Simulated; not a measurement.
bcc Ca (high-temperature phase) was calculated with PBE-D3(BJ) (PAW).

Numerical settings: plane-wave cutoff 520 eV, scalar-relativistic PAW data made under PBE.

Computed at the level's own relaxed cell.

Question: Predict the equilibrium volume per atom and lattice constant a.

Answer: 
- equilibrium volume per atom = 39.95 Å³/atom
- lattice constant a = 4.307 Å

Note: symmetry holds this phase in the static calculation, where it need not be a minimum; the volume lies 5 % below that of the published cell.

Computed values are for the static lattice.

The program is a first-principles code.
